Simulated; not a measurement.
Start of a relaxation of fcc Pt (0 0 1) on zinc-blende GaP (0 0 1) (film strained to the substrate, started from cuts of the bulks and a machine-learned relaxation; slabs Ga6P5 and Pt12, which can lie off the formulas), prepared with a machine-learned potential:

```xyz
23
Lattice="3.8942 0.0000 -0.0648 0.0000 3.8942 -0.0302 0.4737 -1.8506 27.4305" Properties=species:S:1:pos:R:3 pbc="T T T"
Ga     3.6024     0.3129     3.5615
Ga     1.5912     2.3063     0.8599
Ga     3.7137     0.3023     9.0609
Ga     1.7122     2.2366     6.3325
Ga     3.7947     0.3804    14.5227
Ga     1.8105     2.2695    11.8258
P      3.5653     2.2496     2.2178
P      3.6837     2.2411     7.6712
P      1.6800     0.2845     4.9704
P      3.7790     2.3102    13.1199
P      1.7902     0.3119    10.4635
Pt     3.8492     0.4216    18.2723
Pt     1.9025    -1.5261    18.3365
Pt     1.8738     0.4009    16.2178
Pt     3.8192    -1.5451    16.2307
Pt     3.9126     0.4607    22.4326
Pt     1.9659    -1.4846    22.4725
Pt     1.9320     0.4469    20.3871
Pt     3.8777    -1.5005    20.3692
Pt     3.9746     0.4648    26.5631
Pt     2.0250    -1.4868    26.6461
Pt     1.9968     0.4610    24.5422
Pt     3.9439    -1.4855    24.5080
```

Method: PBE (plane waves to 420 eV, PAW). No spin–orbit coupling; the runs are not spin-polarised. Its k-point mesh 8×8×1, Fermi–Dirac width 0.05 eV.

Held fixed: cell quantities a, b, gamma; free forces relaxed under 0.04 eV/Å.

Problem. What does it relax into, and how much energy is released?

Solution. The energy falls by 0.163 eV, and the end has space group Amm2.

```xyz
23
Lattice="3.8942 0.0000 -0.0661 0.0001 3.8943 -0.0218 0.4685 -1.7899 27.6454" Properties=species:S:1:pos:R:3 pbc="T T T"
Ga     3.5973     0.3520     3.6181
Ga     1.6022     2.2835     0.8375
Ga     3.6907     0.3833     9.1250
Ga     1.6968     2.3149     6.3930
Ga     3.7847     0.4151    14.6777
Ga     1.7903     2.3450    11.8994
P      3.5738     2.2915     2.2370
P      3.6673     2.3226     7.7371
P      1.6736     0.3601     5.0301
P      3.7606     2.3538    13.2355
P      1.7669     0.3901    10.5320
Pt     3.8496     0.4382    18.5096
Pt     1.9027    -1.5087    18.5680
Pt     1.8662     0.4261    16.3950
Pt     3.8162    -1.5204    16.5467
Pt     3.9181     0.4613    22.5939
Pt     1.9701    -1.4861    22.5949
Pt     1.9370     0.4500    20.5944
Pt     3.8836    -1.4974    20.5474
Pt     3.9856     0.4831    26.5825
Pt     2.0413    -1.4630    26.8108
Pt     2.0048     0.4723    24.6374
Pt     3.9518    -1.4749    24.6167
```
